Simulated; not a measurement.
Step 1 of the relaxation of S interstitial in fcc Rh, charge 0: positions (Å) and forces (eV/Å). All values below come from PBE, PAW (plane waves to 420 eV). 6×6×6 shifted k-points, no spin polarisation. The relaxation began from host sites. No random moves were made, so the site's symmetry is held. Other starts of this defect can end lower.

```
33
Lattice="7.6600 0.0000 0.0000 0.0000 7.6600 0.0000 0.0000 0.0000 7.6600" Properties=species:S:1:pos:R:3:forces:R:3 pbc="T T T"
Rh     0.0000     0.0000     0.0000   -0.6016   -0.6016   -0.6016
Rh     0.0000     1.9150     1.9150   -9.0889    0.0000    0.0000
Rh     1.9150     0.0000     1.9150    0.0000   -9.0889    0.0000
Rh     1.9150     1.9150     0.0000    0.0000    0.0000   -9.0889
Rh     0.0000     0.0000     3.8300   -0.6016   -0.6016    0.6016
Rh     0.0000     1.9150     5.7450   -0.3609    0.0000    0.0000
Rh     1.9150     0.0000     5.7450    0.0000   -0.3609    0.0000
Rh     1.9150     1.9150     3.8300    0.0000    0.0000    9.0889
Rh     0.0000     3.8300     0.0000   -0.6016    0.6016   -0.6016
Rh     0.0000     5.7450     1.9150   -0.3609    0.0000    0.0000
Rh     1.9150     3.8300     1.9150    0.0000    9.0889    0.0000
Rh     1.9150     5.7450     0.0000    0.0000    0.0000   -0.3609
Rh     0.0000     3.8300     3.8300   -0.6016    0.6016    0.6016
Rh     0.0000     5.7450     5.7450   -0.0209    0.0000    0.0000
Rh     1.9150     3.8300     5.7450    0.0000    0.3609    0.0000
Rh     1.9150     5.7450     3.8300    0.0000    0.0000    0.3609
Rh     3.8300     0.0000     0.0000    0.6016   -0.6016   -0.6016
Rh     3.8300     1.9150     1.9150    9.0889    0.0000    0.0000
Rh     5.7450     0.0000     1.9150    0.0000   -0.3609    0.0000
Rh     5.7450     1.9150     0.0000    0.0000    0.0000   -0.3609
Rh     3.8300     0.0000     3.8300    0.6016   -0.6016    0.6016
Rh     3.8300     1.9150     5.7450    0.3609    0.0000    0.0000
Rh     5.7450     0.0000     5.7450    0.0000   -0.0209    0.0000
Rh     5.7450     1.9150     3.8300    0.0000    0.0000    0.3609
Rh     3.8300     3.8300     0.0000    0.6016    0.6016   -0.6016
Rh     3.8300     5.7450     1.9150    0.3609    0.0000    0.0000
Rh     5.7450     3.8300     1.9150    0.0000    0.3609    0.0000
Rh     5.7450     5.7450     0.0000    0.0000    0.0000   -0.0209
Rh     3.8300     3.8300     3.8300    0.6016    0.6016    0.6016
Rh     3.8300     5.7450     5.7450    0.0209    0.0000    0.0000
Rh     5.7450     3.8300     5.7450    0.0000    0.0209    0.0000
Rh     5.7450     5.7450     3.8300    0.0000    0.0000    0.0209
S      1.9150     1.9150     1.9150    0.0000    0.0000    0.0000
```

The cell's energy here lies 5.43 eV above the relaxed end, reached after 5 steps.
